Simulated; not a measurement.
# 1T (CdI2-type) GeI₂ (model structure): interlayer binding energy by level of theory

No measured value is used here.

**Question.** Put these levels in order of the interlayer binding energy that they give for 1T (CdI2-type) GeI₂ (model structure), smallest first: LDA, PBE, PBE-D4, PBEsol, rVV10.

**Answer.** PBE (0.6 meV/Å²), PBEsol (2.6 meV/Å²), LDA (9.1 meV/Å²), PBE-D4 (13.7 meV/Å²), rVV10 (17.4 meV/Å²)

Unless a cell is named, each level is at its own relaxed cell (LDA 33.00, PBE 41.44, PBEsol 35.09, PBE-D4 34.97, rVV10 36.47 Å³/atom).

Each level is taken at its own relaxed cell. The program's density-functional and Hartree–Fock values are scalar-relativistic unless marked +SOC, with PAW data made under PBE.

A model structure was made by putting elements into a prototype or built by hand; it is no filed structure, need not be a known phase, and can be a saddle point held by its symmetry.
